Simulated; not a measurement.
Consider Mg$_{2}$Si (space group Fm-3m, No. 225; a = 6.3255 Å). Axes: x, y, z lie along the cube axes.

Perturbation: biaxial strain −0.73 %, plane normal [111], relaxed out of plane (Cartesian); in-plane vectors clamped, the third vector and the atoms free.

Levels (PAW, earlier PAW set): PBEsol (420 eV, no SOC); r2SCAN (500 eV, no SOC).

The geometry is relaxed with PBEsol.

- PBEsol band gap = 0.08 eV
- PBEsol pressure = 0.65 GPa
- PBEsol smallest direct gap = 1.91 eV

### Question
What does r2SCAN give at this geometry for the band gap, pressure and smallest direct gap?

### Answer
The band gap grows by 0.325 eV, from 0.08 eV to 0.40 eV; the pressure rises by 0.454 GPa to 1.11 GPa; the smallest direct gap goes up by 0.54 eV, from 1.91 eV to 2.45 eV.

Single points use the geometry relaxed with PBEsol. Their cutoffs differ, which shifts pressures a little. Whether these cells are dynamically stable was not tested. A zero or small gap of Mg2Si can be the functional's error rather than a property of the material.
